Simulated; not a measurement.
Cubic perovskite CsCdCl3 was calculated with r²SCAN+SOC (PAW).

Run with plane-wave cutoff 560 eV, 8×8×8 k mesh, Fermi–Dirac smearing 0.01 eV, PAW data made under PBE.

Properties against volume:

```tsv
V (Å³/atom)	P (GPa)	direct gap at Γ (eV)	smallest gap on the k mesh (eV)
27.321	2.56	3.212	2.588
27.902	1.60	3.117	2.552
28.483	0.75	3.023	2.515
29.065	0.00	2.933	2.477
29.646	-0.67	2.844	2.437
30.227	-1.27	2.758	2.395
30.809	-1.80	2.675	2.350
```

The fundamental gap (2.48 eV at the equilibrium volume, with added k points) lies elsewhere than Γ–Γ.

Note: the relaxation could not lower the start's symmetry, so the cell can be a saddle point above a distorted one.
